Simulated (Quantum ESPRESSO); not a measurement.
# How a calculation on Sb2Te3 (R-3m, 5 atoms in the cell) responds to its settings

```xyz
5
Lattice="2.1304 -1.2300 10.4865 0.0000 2.4600 10.4865 -2.1304 -1.2300 10.4865" Properties=species:S:1:pos:R:3 pbc="T T T"
Sb     0.0000     0.0000    19.0079
Sb     0.0000     0.0000    12.4517
Te     0.0000     0.0000    24.6185
Te     0.0000     0.0000     6.8411
Te     0.0000     0.0000     0.0000
```

Base run A: PBE, GBRV 1.5 ultrasoft (PBE) pseudopotentials run with Quantum ESPRESSO, self-consistent single point.

Its settings: ecutwfc = 40 Ry; ecutrho = 200 Ry; occupations = smearing; smearing = marzari-vanderbilt; degauss = 0.019992 Ry; potentials = {Sb: sb_pbe_v1.4.uspp.F.UPF, Te: te_pbe_v1.uspp.F.UPF}; K_POINTS = automatic 5 5 5 0 0 0; conv_thr = 1e-11 Ry; mixing_beta = 0.4.

The starting cell comes from a database of computed structures (which also holds hypothetical and non-ambient phases and stackings), without a prior relaxation at this level. Its lattice was rescaled by a random factor within 2.5 % of one. The run gives no clean gap (levels at the Fermi energy touch, overlap or are partly filled at this smearing), which alone does not show that the compound is a metal.

ΔF is the free energy per atom less that of run A. 

Run A gave: pressure (GPa) 2.21; largest force (eV/Å) 0.380; TS (meV/atom) -4.1.

Runs:
- B: smearing, degauss = gaussian, 0.0073499 Ry
- C: smearing, degauss = gaussian, 0.02205 Ry
- D: smearing, degauss = fermi-dirac, 0.0036749 Ry

Q: What does run B change against A?

A: The free energy goes down by 1.6 meV/atom, the pressure hardly changes (2.21 to 2.23 GPa) and the largest force goes from 0.380 to 0.361 eV/Å.

Q: What does run C change against A?

A: The free energy drops by 2.2 meV/atom, the pressure moves little (2.21 to 2.22 GPa) and the largest force goes from 0.380 to 0.355 eV/Å.

Q: What does run D change against A?

A: The free energy drops by 1.6 meV/atom, the pressure hardly changes (2.21 to 2.23 GPa) and the largest force goes from 0.380 to 0.361 eV/Å.

```
run  ΔF (meV/atom)  pressure (GPa)  largest force (eV/Å)  TS (meV/atom)
---  -------------  --------------  --------------------  -------------
A             0.00            2.21                 0.380           -4.1
B            -1.55            2.23                 0.361            0.0
C             -2.2            2.22                 0.355            2.6
D            -1.58            2.23                 0.361            0.1
```
